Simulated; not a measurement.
**Zn2SnO4, pressure series**

Consider Zn2SnO4 in the spinel structure (space group Fd-3m, No. 227; a = 8.6367 Å; a hypothetical normal spinel with Sn on the tetrahedral and Zn on the octahedral sites, whereas real Zn2SnO4 is an inverse spinel).

Cell and atoms are relaxed at each pressure.

Level of theory: DFT with PBEsol, PAW potentials and a 420 eV plane-wave cutoff, without spin-orbit coupling.

```tsv
pressure (GPa)	volume per atom (Å³/atom)
-2	11.646
-1	11.574
0	11.504
0.7	?
1.5	11.404
3	11.309
5	11.188
7.5	11.046
10	10.913
```

Q: Fit the third-order Birch–Murnaghan form P(V) = (3B₀/2)[(V₀/V)^(7/3) − (V₀/V)^(5/3)]·[1 + (3/4)(B₀′ − 4)((V₀/V)^(2/3) − 1)] (squares taken in P) to the rows shown and predict the withheld row.

A: Least squares on the printed values gives V₀ = 11.504 Å³/atom, B₀ = 168 GPa, B₀′ = 4.5; this predicts 11.457 Å³/atom, and the run gives 11.458 Å³/atom, in agreement.

Load acts through the strain it causes; cell and atoms are relaxed under it. No phonon test of stability was made. Competing high-pressure phases were not computed.
